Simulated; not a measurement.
# A 2x2 cell of the 1x1 (111) surface of fcc Ni, ferromagnetic, relaxed from a rattled start

These are PBE (plane waves to 420 eV, PAW) values and carry that method's errors.

Slab: 16 atoms, 6.0 Å thick at the start (thin: gaps and levels are the slab's own); k 7x7x1, smearing 0.1 eV, dipole-corrected; 8 atoms held, the rest relaxed; no symmetry held; spin-polarised, no spin-orbit, no U.

| Quantity | Value |
|---|---|
| work function of the top face | 5.08 eV |
| energy released by relaxation | 0.43 eV |
| magnetic moment of the cell | 10.58 μB |
| energy gained against the symmetric clean supercell | 0.000 eV |
| cost | very roughly 50 core-minutes |
